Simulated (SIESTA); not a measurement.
## SIESTA run on the (001) slab of YP (cut from a parent of space group no. 225; 8 atoms in the cell): self-consistent single point

Method of the run: GGA PBE, numerical atomic orbitals DZP, PseudoDojo PBE standard norm-conserving potentials (rewritten from UPF to PSML) (SIESTA).

Input:

```
# files in the folder: P.psml Y.psml (PseudoDojo PBE standard)
SystemName  YP
SystemLabel YP

NumberOfAtoms                8
NumberOfSpecies              2
%block ChemicalSpeciesLabel
  1 15 P
  2 39 Y
%endblock ChemicalSpeciesLabel
LatticeConstant              1.0 Ang
%block LatticeVectors
     3.996568000    0.000000000    0.000000000
    -3.996568000    3.996568000    0.000000000
     0.000000000    0.000000000   22.478000000
%endblock LatticeVectors
AtomicCoordinatesFormat      Ang
%block AtomicCoordinatesAndAtomicSpecies
     0.000000000    0.000000000    9.826010442  1
    -1.998284000    1.998284000    7.000008848  1
     0.000000000    0.000000000   15.477991152  1
    -1.998284000    1.998284000   12.651989558  1
    -1.998284000    1.998284000    9.826010442  2
     0.000000000    0.000000000    7.000008848  2
    -1.998284000    1.998284000   15.477991152  2
     0.000000000    0.000000000   12.651989558  2
%endblock AtomicCoordinatesAndAtomicSpecies

XC.functional                GGA
XC.authors                   PBE
PAO.BasisSize                DZP
PAO.EnergyShift              0.01 Ry
MeshCutoff                   350 Ry
%block kgrid.MonkhorstPack
    9   0   0  0.0
    0   9   0  0.0
    0   0   1  0.0
%endblock kgrid.MonkhorstPack
OccupationFunction           MP
OccupationMPOrder            0
ElectronicTemperature        200.0 meV

MaxSCFIterations             150
SCF.Mixer.Method             Pulay
SCF.Mixer.Weight             0.25
SCF.Mixer.History            6
SCF.DM.Tolerance             1.0E-04
Diag.ParallelOverK           true
WriteForces                  true
```

The program printed (abridged):

```
reinit: Reading from file input.fdf

reinit: System Name: YP
reinit: System Label: YP

coor:   Atomic-coordinates input format  =     Cartesian coordinates
coor:                                          (in Angstroms)

siesta: Atomic coordinates (Bohr) and species
siesta:      0.00000   0.00000  18.56847  1        1
siesta:     -3.77621   3.77621  13.22810  1        2
siesta:      0.00000   0.00000  29.24916  1        3
siesta:     -3.77621   3.77621  23.90880  1        4
siesta:     -3.77621   3.77621  18.56847  2        5
siesta:      0.00000   0.00000  13.22810  2        6
siesta:     -3.77621   3.77621  29.24916  2        7
siesta:      0.00000   0.00000  23.90880  2        8

siesta: System type = slab

initatomlists: Number of atoms, orbitals, and projectors:      8   128   144

siesta: ******************** Simulation parameters ****************************
redata: Spin configuration                          = none
redata: Time-Reversal Symmetry                      = T
redata: Number of Atomic Species                    =        2
redata: Mesh Cutoff                                 =   350.0000 Ry
redata: Net charge of the system                    =     0.0000 |e|
redata: Min. number of SCF Iter                     =        0
redata: Max. number of SCF Iter                     =      150
redata: SCF convergence failure will abort job
redata: SCF mix quantity                            = Hamiltonian
redata: Mix DM or H after convergence               =   F
redata: Recompute H after scf cycle                 =   F
redata: Mix DM in first SCF step                    =   T
redata: No kicks to SCF
redata: DM Mixing Weight for Kicks                  =     0.5000
redata: Require Harris convergence for SCF          =   F
redata: Harris energy tolerance for SCF             =     0.000100 eV
redata: Require DM convergence for SCF              =   T
   [... lines left out ...]
diag: Used triangular part                          = Lower
diag: Absolute tolerance                            =  0.100E-15
diag: Orthogonalization factor                      =  0.100E-05
diag: Memory factor                                 =  1.0000

superc: Internal auxiliary supercell:     5 x     5 x     1  =      25
superc: Number of atoms, orbitals, and projectors:    200   3200   3600

                        Single-point calculation

superc: Internal auxiliary supercell:     5 x     5 x     1  =      25
superc: Number of atoms, orbitals, and projectors:    200   3200   3600

outcell: Unit cell vectors (Ang):
        3.996568    0.000000    0.000000
       -3.996568    3.996568    0.000000
        0.000000    0.000000   22.478000

outcell: Cell vector modules (Ang)   :    3.996568    5.652001   22.478000
outcell: Cell angles (23,13,12) (deg):     90.0000     90.0000    135.0000
outcell: Cell volume (Ang**3)        :    359.0311
new_DM -- step:     1
Initializing Density Matrix...

Attempting to read DM from file... Failed...
DM filled with atomic data:

InitMesh: MESH = 48 x 60 x 300 = 864000
InitMesh: Mesh cutoff (required, used) =   350.000   423.583 Ry

stepf: Methfessel-Paxton step function
       Using Hermite-Gauss polynomials of order  0
        iscf     Eharris(eV)        E_KS(eV)     FreeEng(eV)     dDmax    Ef(eV) dHmax(eV)
   scf:    1    -5188.466899    -5198.460427    -5198.464274  1.801928 -5.218378  6.708906
   scf:    2    -5202.612434    -5201.796944    -5201.803104  0.149322 -4.324946  4.439436
   scf:    3    -5202.409893    -5202.463835    -5202.472221  0.056877 -4.414943  1.839455
   scf:    4    -5202.731360    -5202.695023    -5202.706418  0.060163 -4.229651  0.507165
   scf:    5    -5202.718045    -5202.710495    -5202.721915  0.010370 -4.217436  0.191930
   scf:    6    -5202.716288    -5202.714969    -5202.726419  0.012870 -4.162663  0.132454
   scf:    7    -5202.716474    -5202.716434    -5202.727818  0.004276 -4.145829  0.058638
   scf:    8    -5202.716575    -5202.716542    -5202.727890  0.002323 -4.136127  0.011055
   scf:    9    -5202.716557    -5202.716551    -5202.727902  0.000718 -4.133401  0.002899
   scf:   10    -5202.716553    -5202.716553    -5202.727903  0.000190 -4.134188  0.001063
   scf:   11    -5202.716555    -5202.716554    -5202.727903  0.000035 -4.134425  0.000243
SCF Convergence by DM+H criterion
max |DM_out - DM_in|         :     0.0000346544
max |H_out - H_in|      (eV) :     0.0002431186
SCF cycle converged after 11 iterations

Using DM_out to compute the final energy and forces

siesta: E_KS(eV) =            -5202.7166

siesta: E_KS - E_eggbox =     -5202.7166

siesta: Atomic forces (eV/Ang):
     1    0.000000    0.000000   -0.240563
     2    0.000000   -0.000000   -0.494654
     3    0.000000   -0.000000    0.494649
     4    0.000000    0.000000    0.240568
     5    0.000000   -0.000000   -0.004618
     6   -0.000000   -0.000000    0.729661
     7   -0.000000   -0.000000   -0.729661
     8   -0.000000   -0.000000    0.004618
   Tot   -0.000000   -0.000000    0.000000
   Max    0.729661
   Res    0.263783    sqrt( Sum f_i^2 / 3N )
   Max    0.729661    constrained

Stress tensor Voigt[x,y,z,yz,xz,xy] (kbar):       13.82       13.88        5.78       -0.00       -0.00       -0.02
(Free)E + p*V (eV/cell)    -5205.2294
Target enthalpy (eV/cell)    -5202.7279

siesta: Program's energy decomposition (eV):
siesta: Ebs     =     -1265.676648
siesta: Eions   =      8330.932852
siesta: Ena     =      2057.777106
siesta: Ekin    =      1522.305223
siesta: Enl     =       574.364844
siesta: Eso     =         0.000000
siesta: Edftu   =         0.000000
siesta: DEna    =        63.178168
siesta: DUscf   =         2.082678
siesta: DUext   =         0.000000
siesta: Ex      =     -1000.372855
siesta: Ec      =       -91.118866
siesta: Exc     =     -1091.491721
siesta: Eharris =     -5202.716555
siesta: Etot    =     -5202.716554
siesta: FreeEng =     -5202.727903

siesta: Atomic forces (eV/Ang):
siesta:      1    0.000000    0.000000   -0.240563
siesta:      2    0.000000   -0.000000   -0.494654
siesta:      3    0.000000   -0.000000    0.494649
siesta:      4    0.000000    0.000000    0.240568
siesta:      5    0.000000   -0.000000   -0.004618
siesta:      6   -0.000000   -0.000000    0.729661
siesta:      7   -0.000000   -0.000000   -0.729661
siesta:      8   -0.000000   -0.000000    0.004618
siesta: ----------------------------------------
siesta:    Tot   -0.000000   -0.000000    0.000000

siesta: Stress tensor (static) (eV/Ang**3):
siesta:     0.008628   -0.000013   -0.000000
siesta:    -0.000013    0.008665    0.000000
siesta:    -0.000000   -0.000000    0.003609

siesta: Cell volume =        359.031109 Ang**3

siesta: Pressure (static):
siesta:                Solid            Molecule  Units
siesta:          -0.00007588         -0.00006274  Ry/Bohr**3
siesta:          -0.00696738         -0.00576088  eV/Ang**3
siesta:         -11.16298094         -9.22994674  kBar

siesta: Electric dipole (a.u.)  =    0.000000    0.000000    0.000006
siesta: Electric dipole (Debye) =    0.000000    0.000000    0.000016
```

The run converged in 11 iterations.

The starting cell comes from a database of published, mostly measured structures (it also holds non-ambient and calculated ones), without a prior relaxation at this level. The slab is cut from that crystal, and its faces are unrelaxed. Spin polarisation is off, though cut faces can carry moments; a gap of a slab can lie between surface states. Values carry the incompleteness of an atom-centred basis.

Cost on one core of a shared machine: roughly 2 min.
